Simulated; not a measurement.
# Band edges of wurtzite InP (P6_3mc) under hydrostatic pressure

Cell and atoms are relaxed with PBEsol to each stress (compression positive); bands and masses by r2SCAN with spin-orbit coupling, rigid bands (plane waves, PAW).

InP is taken in the hexagonal space group P6₃mc (No. 186), the wurtzite structure, Pearson symbol hP4. Conventional cell: a = b = 4.149 Å, c = 6.810 Å, α = β = 90.00°, γ = 120.00°. In on 2b is surrounded by 4 P at 2.543–2.550 Å (tetrahedral). P on 2b is surrounded by 4 In at 2.543–2.550 Å (tetrahedral). (Neighbours: up to the widest gap in distance over summed covalent radii, below 1.35, at either atom; cation-cation and far metal-metal contacts left out.)

```json
[
 {"stress (GPa)": "-3.00", "ln(V/V₀) (%)": "5.07", "gap (eV)": "0.866", "mean mₑ*": "0.077"},
 {"stress (GPa)": "-2.00", "ln(V/V₀) (%)": "3.23", "gap (eV)": "0.973", "mean mₑ*": "0.084"},
 {"stress (GPa)": "-1.00", "ln(V/V₀) (%)": "1.56", "gap (eV)": "1.073", "mean mₑ*": "0.090"},
 {"stress (GPa)": "0", "ln(V/V₀) (%)": "0", "gap (eV)": "1.166", "mean mₑ*": "0.095"},
 {"stress (GPa)": "1.00", "ln(V/V₀) (%)": "-1.45", "gap (eV)": "1.252", "mean mₑ*": "0.101"},
 {"stress (GPa)": "2.00", "ln(V/V₀) (%)": "-2.81", "gap (eV)": "1.331", "mean mₑ*": "0.105"},
 {"stress (GPa)": "4.00", "ln(V/V₀) (%)": "-5.31", "gap (eV)": "1.478", "mean mₑ*": "0.114"},
 {"stress (GPa)": "6.00", "ln(V/V₀) (%)": "-7.58", "gap (eV)": "1.608", "mean mₑ*": "0.122"}
]
```

 Masses are conductivity masses at 300 K in electron masses, harmonic means over x, y and z.

Q: Estimate the bulk modulus from the two loads next to zero.

A: B ≈ −Δp/Δln V = 2.00 GPa/3.01 % = 66 GPa (PBEsol), a mean over this interval.

Q: How fast does the gap move on either side of zero load?

A: Under tension, (1.073 − 1.166) eV over -1.00 GPa = 93 meV/GPa, or about -6.0 eV per unit ln V; under compression, (1.252 − 1.166) eV over 1.00 GPa = 86 meV/GPa, or about -5.9 eV per unit ln V. The two slopes part by 7 meV/GPa; gaps are resolved to about 0.01 eV, which allows 20 meV/GPa, so these rows don't tell them apart.

Masses are those of dilute carriers in rigid bands with one relaxation time, without polarons. Third decimals of gaps are kept for the arithmetic. Every relaxation keeps the wurtzite phase (space group P6_3mc under this load), so a transition, a distortion that breaks the symmetry or fracture can't show.

InP (P6_3mc) is not the form stable at room temperature and pressure; it is a metastable, high-pressure, high- or low-temperature or hypothetical form.
